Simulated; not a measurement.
Functionals compared on F on the 1x1 (111) surface of ceria (cut with top plane O), one in a 2x2 cell, started at the site 'over O at depth 1.6 Å', in the program (plane waves, PAW). The structure was relaxed with PBE; the other rows are single points on it, each with its references at the same level. Cutoff 420 eV (500 eV for r2SCAN). The points keep PBE's geometry, so the relaxation of a polaron and the settling of charge on one site are left out. All four functionals used the mesh 3x3x1.

Slab: 37 atoms, 7.8 Å thick at the start under the adsorbate (thin: gaps and levels are the slab's own); k 3x3x1, smearing 0.01 eV, dipole-corrected; 16 atoms held, the rest relaxed; held to the start's symmetry, so lower structures may exist; spin-polarised, ending with about 1.0 μB a cell, a value that depends on the mesh; orders that need a larger cell were not tried, no spin-orbit, no U, no dispersion correction. The slab shows no gap on its mesh. These notes are the PBE run's. r2SCAN: The program's check for a lower electronic state was not made. HSE06: The program's check for a lower electronic state was not made. Adsorption energies are against ½ F2(g). A negative adsorption energy means that the adsorbate is more stable on the surface than in its reference.

```
functional  adsorption energy (eV)
----------  ----------------------
PBE                          -0.44
RPBE                             …
r2SCAN                       -0.53
HSE06                         0.05
```

**Question.** Complete the blanks.

**Answer.** 
- RPBE, adsorption energy (eV): -0.25

The program is a first-principles code.
